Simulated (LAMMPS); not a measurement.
System: a melt made from HgS (zinc blende), 4096 atoms, at 770 K and 0 GPa, brought to that temperature within a few picoseconds.

Computed with classical MD, pair style sw, file CdTeZnSeHgS0.sw, run in LAMMPS.

Estimate the state found, the coordination number of Hg by S, the most common S-Hg-S angle, the first peak of g(r), Hg-S for this model.

state found: liquid; coordination number of Hg by S: 4.03 (counted to 3.42 Å); most common S-Hg-S angle: at the 3° bin centred on 109.5°, after smoothing over three bins (mean of all 106°); first peak of g(r), Hg-S: 2.63 Å, height 5.7.

Caution: enthalpy drifts during the constant-pressure average: a transition or slow ageing; fluctuation values are void. Caution: at ambient pressure real HgS sublimes or decomposes before or as it melts, so this liquid is the model's. Caution: a run this short can hold a crystal over, or a liquid under, the potential's own melting point, which these runs don't give.
